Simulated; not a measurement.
Results of LDA (plane waves, PAW) for CsCl-type CuZn.

Settings: plane-wave cutoff 520 eV, 22×22×22 k mesh, Fermi–Dirac smearing of the program's default width, no spin polarisation, scalar-relativistic PAW data made under PBE.

Computed at the level's own relaxed cell.

Hill averages of the elastic tensor: K = 153.9 GPa, G = 42.3 GPa. The crystal is strongly anisotropic: this G is the midpoint of far-apart bounds (Reuss 19.6 GPa, Voigt 65.0 GPa), so the velocities, Debye temperature and Pugh's ratio drawn from it are rough. Volume 11.821 Å³/atom, mean atomic mass 64.478 u.

Work out the density, the sound velocities of a polycrystal and the elastic Debye temperature, and Pugh's ratio at this level.

ρ = 1.66054 × 64.478/11.821 = 9.057 g/cm³. v_l = √[(K + 4G/3)/ρ] = 4.819 km/s and v_t = √(G/ρ) = 2.161 km/s. The mean follows from 3/v_m³ = 1/v_l³ + 2/v_t³: v_m = 2.438 km/s. Θ_D = (ħ/k_B) v_m (6π²/V)^(1/3) = 76.38 K Å s/km × 2.438 × 1.7111 Å⁻¹ = 319 K, counting all atoms of the cell. K/G = 3.64, to be set beside Pugh's rough bound of 1.75 between brittle and ductile metals.
